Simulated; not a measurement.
## Effect of biaxial strain +1.00 %, plane normal [111], relaxed out of plane on KTaO3

The reference is KTaO3 in the cubic perovskite structure (space group Pm-3m, No. 221; a = 3.952 Å). Axes: x, y, z lie along the cube axes.

Perturbation: tensile biaxial strain of 1.00 % in the plane normal to [111], as in epitaxy on a mismatched substrate; the out-of-plane cell vector relaxes. Symmetry holds every atom on an inversion centre, so polar (ferroelectric) shifts were not tried.

The values are results of LDA, PAW, 420 eV (no SOC), not measurements. Γ-centred 8×8×8 mesh, Fermi–Dirac width 0.05 eV.

```json
[
 {"quantity": "volume per atom", "base": "12.34 Å³", "changed": "12.49 Å³", "shift": "+0.143 Å³"},
 {"quantity": "space group", "base": "Pm-3m (No. 221)", "changed": "R-3m (No. 166)", "shift": "–"},
 {"quantity": "shortest interatomic distance", "base": "1.976 Å", "changed": "1.984 Å", "shift": "+0.008 Å"},
 {"quantity": "energy relative to the base (free energy F)", "base": "0 meV/atom", "changed": "+2.9 meV/atom", "shift": "+2.9 meV/atom"},
 {"quantity": "band gap", "base": "2.13 eV", "changed": "2.05 eV", "shift": "-0.08 eV"},
 {"quantity": "gap character", "base": "–", "changed": "indirect, T → Γ", "shift": "–"},
 {"quantity": "smallest direct gap", "base": "2.73 eV", "changed": "2.62 eV", "shift": "-0.11 eV"},
 {"quantity": "electron mass", "base": "–", "changed": "0.45 mₑ out of plane, 0.35 mₑ in plane (at Γ)", "shift": "–"},
 {"quantity": "hole mass", "base": "–", "changed": "2.3 mₑ out of plane, 1.2 mₑ in plane (at T)", "shift": "–"},
 {"quantity": "out-of-plane strain", "base": "–", "changed": "-0.84 %", "shift": "–"},
 {"quantity": "ratio −ε⊥/ε∥", "base": "–", "changed": "0.84", "shift": "–"},
 {"quantity": "mean in-plane stress (compression positive)", "base": "–", "changed": "-3.7 GPa", "shift": "–"}
]
```

Final structure (turned so that z lies along the plane normal):

```yaml
crystal:
  lattice:
    - [5.64485, 0.00000, 0.00000]
    - [2.82243, 4.88859, 0.00000]
    - [2.82243, -1.62953, 2.26258]
  atoms:
    - { symbol: K, position: [0.00000, 0.00000, 0.00000] }
    - { symbol: Ta, position: [0.00000, 0.50000, 0.50000] }
    - { symbol: O, position: [0.50000, 0.00000, 0.00000] }
    - { symbol: O, position: [0.00000, 0.50000, 0.00000] }
    - { symbol: O, position: [0.50000, 0.50000, 0.00000] }
```

Spin-orbit coupling, missing from the scalar runs, can matter with Ta. Effective masses come from finite differences of ±0.01 Å⁻¹. No phonon test of stability was made. k-point labels follow each cell's own Brillouin zone.
